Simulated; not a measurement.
A structure of rock-salt HfN (1 1 1) on 3C silicon carbide (1 1 1) (film strained to the substrate, started from cuts of the bulks and a machine-learned relaxation; slabs C6Si6 and Hf4N4, which can lie off the formulas) off equilibrium:

```
CELL_PARAMETERS angstrom
      3.09713     0.00000    -0.08466
      1.54856     2.68219    -0.00779
     -1.03017     0.37181    26.52457
ATOMIC_POSITIONS crystal
  C  0.70421 0.64414 0.02561
  C  0.12116 0.94315 0.12149
  C  0.52709 0.24752 0.21645
  C  0.91619 0.56092 0.31180
  C  0.29833 0.87810 0.40759
  C  0.68591 0.19140 0.50430
  Si 0.76882 0.61710 0.09459
  Si 0.17734 0.92036 0.19196
  Si 0.56735 0.23334 0.28763
  Si 0.94915 0.55076 0.38304
  Si 0.33460 0.86460 0.47798
  Si 0.71978 0.17899 0.57154
  Hf 0.05722 0.43627 0.66887
  Hf 0.46472 0.74174 0.76995
  Hf 0.88696 0.04037 0.87347
  Hf 0.33942 0.32303 0.98203
  N  0.43510 0.79885 0.59712
  N  0.75718 0.08812 0.71802
  N  0.17552 0.39145 0.82106
  N  0.59211 0.69182 0.92176
```

Calculation: PBE (plane waves to 420 eV, PAW). No spin–orbit coupling; the runs are not spin-polarised. Its k-point mesh 12×12×1, Fermi–Dirac width 0.05 eV.

What forces act on the atoms (eV/Å, in the order given), and what is the pressure?


```tsv
atom	Fx	Fy	Fz
C1	0.018	-0.011	-0.615
C2	-0.005	-0.003	-0.823
C3	-0.044	0.026	0.336
C4	-0.042	0.027	0.523
C5	-0.026	-0.005	0.140
C6	0.062	-0.020	-1.642
Si7	0.026	-0.014	1.064
Si8	-0.072	0.046	-0.213
Si9	-0.014	0.007	-0.500
Si10	0.041	-0.037	-0.417
Si11	0.082	-0.032	0.276
Si12	0.024	-0.921	2.346
Hf13	0.018	-0.044	-0.072
Hf14	-0.058	-0.057	-0.578
Hf15	-0.026	-0.002	-0.126
Hf16	-0.140	0.082	0.779
N17	-0.198	0.964	-1.101
N18	0.305	0.010	0.613
N19	0.047	-0.013	0.515
N20	0.003	-0.004	-0.506
```

Pressure: 4.85 GPa.
